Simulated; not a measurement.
## TiS2: response to strain

The reference is TiS$_{2}$ in the CdI2 type structure (space group P-3m1, No. 164; a = 3.4100 Å, c = 5.7407 Å; layered, stacked along the Cartesian z axis). Axes: x lies along a and z along c of the hexagonal cell.

Strains are applied to the cell and any free atomic positions relax; under biaxial strain the out-of-plane vector relaxes too.

The values are results of r2SCAN+rVV10/PAW, no spin-orbit coupling, not measurements.

### Question
Only one of these has no band gap. Which?
(A) biaxial strain +1.16 %, plane normal [001], relaxed out of plane
(B) biaxial strain +1.53 %, plane normal [001], relaxed out of plane
(C) isotropic strain −1.06 %
(D) biaxial strain +4.75 %, plane normal [001], relaxed out of plane
(E) biaxial strain +4.22 %, plane normal [001], relaxed out of plane

### Answer
C, isotropic strain −1.06 %. Computed: biaxial strain +1.16 %, plane normal [001], relaxed out of plane: 0.25 eV; biaxial strain +4.22 %, plane normal [001], relaxed out of plane: 0.24 eV; isotropic strain −1.06 %: zero; biaxial strain +1.53 %, plane normal [001], relaxed out of plane: 0.25 eV; biaxial strain +4.75 %, plane normal [001], relaxed out of plane: 0.23 eV

No phonon test of stability was made. All final runs are without spin polarisation. A zero or small gap of TiS2 can be the functional's error rather than a property of the material.
